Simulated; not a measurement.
WP₂ (Cmc2₁, No. 36, 6 atoms in the cell; start mp-11328), treated with r²SCAN (PAW).

Run with plane-wave cutoff 560 eV, 18×18×12 k mesh (along the axes of the cell as run), Fermi–Dirac smearing 0.05 eV, no spin polarisation, scalar-relativistic PAW data made under PBE.

Cell (relaxed at this level):

```cif
data_P4W2
_chemical_formula_sum 'P4 W2'
_space_group_name_H-M_alt 'P 1'
_space_group_IT_number 1
_cell_length_a 5.80844
_cell_length_b 5.80844
_cell_length_c 4.99030
_cell_angle_alpha 90.000
_cell_angle_beta 90.000
_cell_angle_gamma 148.204
loop_
_space_group_symop_operation_xyz
  'x, y, z'
loop_
_atom_site_label
_atom_site_type_symbol
_atom_site_fract_x
_atom_site_fract_y
_atom_site_fract_z
_atom_site_occupancy
P1 P 0.06915 0.93085 0.38257 1
P2 P 0.93085 0.06915 0.88257 1
P3 P 0.79940 0.20060 0.19949 1
P4 P 0.20060 0.79940 0.69949 1
W1 W 0.40660 0.59340 0.50094 1
W2 W 0.59340 0.40660 0.00094 1
```

Task: Estimate the bulk modulus B0 that the calculation returns.

Result: 
* **bulk modulus B0**: 197 GPa

Note: the bulk modulus is −V dP/dV from two relaxed cells at ±2 % in volume; the relaxation could not lower the start's symmetry, so the cell can be a saddle point above a distorted one.

Spin–orbit coupling is not included; it can open a gap where bands touch, and shift volumes and moduli.

Static lattice: no zero-point or thermal effects.

The relaxation of the unstrained cell alone cost about 15 core-minutes (a rough figure) of CPU time; the two cells at ±2 % came on top.

A start named mp-… is a Materials Project structure, which need not be a measured phase.

The program is a quantum-chemistry and plane-wave code.
